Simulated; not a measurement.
YN (Fm-3m), the program with r2SCAN, rigid bands. Condition of this run: functional r2SCAN on the same cell. Band gap 0.54 eV, N_c = 1.27e19 cm⁻³ and N_v = 3.61e19 cm⁻³ at 300 K, conductivity masses of 0.216 mₑ (electrons) and 0.507 mₑ (holes). Take k_BT = 0.02585 eV.

A film of it is 8 nm thick. Estimate the confinement energies in an infinite well.

ħ²π²/(2m t²) = 0.376 eV·nm²/(m/mₑ × t²) gives 27.2 meV for electrons and 11.6 meV for holes, so the gap would widen to about 0.58 eV. Finite barriers and nonparabolic bands lower this, and with several valleys or bands the heaviest mass along the normal sets the lowest level, not this average.

What thermal injection velocity √(2k_BT/πm) limits a ballistic channel?

1.16e7 cm/s for electrons and 7.56e6 cm/s for holes, a ratio of √(m_h/m_e) = 1.53, for dilute carriers.

What built-in voltage has an abrupt junction with N_A = 1e16 and N_D = 1e17 cm⁻³, all dopants ionised?

V_bi = E_g/e − (k_BT/e) ln(N_c N_v/(N_A N_D)) = 0.54 − 0.02585 × 13.04 = 0.20 V, for the computed gap.

Rigid bands with the computed gap; masses take one relaxation time for all states. Spin-orbit coupling is left out; where it splits the top of the valence band, N_v and the p-type Seebeck coefficient come out somewhat high without it. Geometry: cell and atoms relaxed with PBEsol.
